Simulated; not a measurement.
```
CELL_PARAMETERS angstrom
      3.15398     0.00000     0.00000
     -1.57699     2.73143     0.00000
      0.00000     0.00000    24.47000
ATOMIC_POSITIONS crystal
  S  0.66667 0.33333 0.37363
  Mo 0.33333 0.66667 0.43771
  S  0.66667 0.33333 0.50156
  Zn 0.66667 0.33333 0.62163
  O  0.00000 0.00000 0.62453
```

Values marked by level come from PBE+D3(BJ) (plane waves to 420 eV, PAW); PBE+D3(BJ) with spin-orbit coupling (plane waves to 420 eV, PAW); HSE06 (plane waves to 420 eV, PAW). Geometries and values that name no level are of the first. Values not marked SOC have no spin–orbit coupling; the runs are not spin-polarised; PBE gaps are too small against experiment. Its k-point mesh 12×12×1, Fermi–Dirac width 0.01 eV. HSE06 ran on meshes of its own (9×9×1); its edges and gaps are taken over the mesh and over extra points off it, mostly where PBE has its edges. A dipole correction is on.

Question: Name the layers and their stacking, and give its binding, gap and band alignment.

Answer: ZnO-ML (1×1) on MoS2 (1×1), started at parallel, shifted by (1/3,2/3) (MoS2 trigonal-prismatic (1H); facing Zn atop S, held by symmetry; ZnO-ML a predicted or substrate-bound sheet, here free; layers strained to one cell).
The step of the vacuum level across the stack (top less bottom) is +0.51 eV, the in-plane strain of ZnO-ML against the same sheet relaxed alone comes out as -3.6 % and the interaction energy of the frozen layers is -28.6 meV/Å². The interaction energy without the D3 term at this geometry comes out as +2.2 meV/Å² and the PBE gap over the mesh and listed points off it is 0.29 eV, indirect (lowest direct gap 1.34 eV). The valence and conduction edges under the vacuum level of the lower face is 4.45 and 4.16 eV. The HSE06 gap at the same geometry is 1.15 eV, the PBE+SOC gap at the same geometry is 0.24 eV and the valence and conduction offsets, upper less lower, from the shift of the potential inside the sheets is +1.48 and +1.33 eV. The pair of offsets from the separate layers' vacuum levels comes out as +1.43 and +1.28 eV and the alignment comes out as type II (staggered).
